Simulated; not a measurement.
**Several settings converged on K2Pt (Fm-3m, 3 atoms in the cell)**

```yaml
crystal:
  lattice:
    - [0.00000, 3.77012, 3.77012]
    - [3.77012, 0.00000, 3.77012]
    - [3.77012, 3.77012, 0.00000]
  atoms:
    - { symbol: K, position: [0.75000, 0.75000, 0.75000] }
    - { symbol: K, position: [0.25000, 0.25000, 0.25000] }
    - { symbol: Pt, position: [0.00000, 0.00000, 0.00000] }
```

Base method: LDA (PW92), default PAW files made with PBE (plane waves).

Base settings: basis.ecutwfc = 420 eV; kpoints.mp_grid.grid = 6 6 6; hamiltonian.xc = lda; hamiltonian.pseudopotentials = {kind: paw} (the program's default PAW files); scf.occupations.method = fermi_dirac; scf.occupations.width = 0.05 eV.

The count of work is k-points × plane waves × bands × iterations; it is no time. Core times come from one kind of shared machine, to one figure; runs under 30 s give none.

**Zone-centre phonons against the mesh**

In this ladder: scf.occupations.method = fixed; scf.occupations.width = default; phonons.method = dfpt; phonons.dielectric = true; phonons.rigid_motions = translations.

Frequencies are those of the unrelaxed cell, without the LO-TO term of polar crystals.

Only quantities that move along the ladder and can be compared are tabulated.

```csv
kpoints.mp_grid.grid,highest zone-centre frequency (cm⁻¹),lowest optical frequency (cm⁻¹),core time / last (rough)
2 2 2,113.4,78.3,–
3 3 3,110.0,83.3,–
4 4 4,110.8,83.5,0.07
5 5 5,110.6,83.6,0.08
7 7 7,110.7,83.6,0.2
9 9 9,110.7,83.6,0.3
11 11 11,110.7,83.6,0.5
14 14 14,110.7,83.6,1
```

Coarsest kpoints.mp_grid.grid that holds the lowest optical frequency within 1 cm⁻¹ of the last step, with all finer ones: 3 3 3; the step before is off by 5.2 cm⁻¹.

Coarsest kpoints.mp_grid.grid that holds the highest zone-centre frequency within 2 cm⁻¹ of the last step, with all finer ones: 3 3 3; the step before is off by 2.8 cm⁻¹.

**The dielectric constant against the mesh**

In this ladder: scf.occupations.method = fixed; scf.occupations.width = default; dielectric = true; dielectric.field_mesh = kpoints.

Only quantities that move along the ladder and can be compared are tabulated.

| kpoints.mp_grid.grid | largest Born charge (mean of the diagonal), in magnitude: that of Pt, which is negative (e) | mean ε∞ | core time / last (rough) |
|---|---|---|---|
| 2 2 2 | 1.954 | 3.842 | – |
| 3 3 3 | 1.920 | 4.647 | – |
| 4 4 4 | 1.920 | 4.859 | – |
| 5 5 5 | 1.916 | 4.958 | – |
| 6 6 6 | 1.916 | 4.990 | – |
| 7 7 7 | 1.915 | 5.003 | – |
| 9 9 9 | 1.915 | 5.009 | 0.4 |
| 11 11 11 | 1.915 | 5.010 | 0.4 |
| 14 14 14 | 1.915 | 5.010 | 1 |

Coarsest kpoints.mp_grid.grid that holds the largest Born charge (mean of the diagonal) within 0.01 e of the last step, with all finer ones: 3 3 3; the step before is off by 0.039 e.

Coarsest kpoints.mp_grid.grid that holds the mean ε∞ within 0.5 of the last step, with all finer ones: 3 3 3; the step before is off by 1.2.

**The size of a vacancy's supercell**

On K2Pt (Fm-3m, 6 atoms in the cell), and larger cells.

Steps: 2 x 1 x 1 supercell, one Pt atom taken out, nothing relaxed; 2 x 2 x 1 supercell, one Pt atom taken out, nothing relaxed; and so on, with the mesh thinned in proportion.

Only quantities that move along the ladder and can be compared are tabulated.

```csv
atoms,energy of the cell with the vacancy less the whole one (holds the removed atom on the program's zero: only its change counts) (eV),count of work / last
6,12244.813,0.049
12,12244.737,0.20
24,12244.695,0.22
36,12244.718,1.0
```

Smallest size that holds the energy of the cell with the vacancy less the whole one (holds the removed atom on the program's zero: only its change counts) within 0.05 eV of the last step, with all finer ones: 12, at 0.20 of the last step's count of work; the step before is off by 0.095 eV.

On the base run: the starting cell comes from a database of computed structures (which also holds hypothetical and non-ambient phases and stackings), without a prior relaxation at this level. Its lattice was rescaled by up to half a per cent.

Left out of this page: 2 runs of the series stopped by limits of time or memory.

Keys are those of the program.
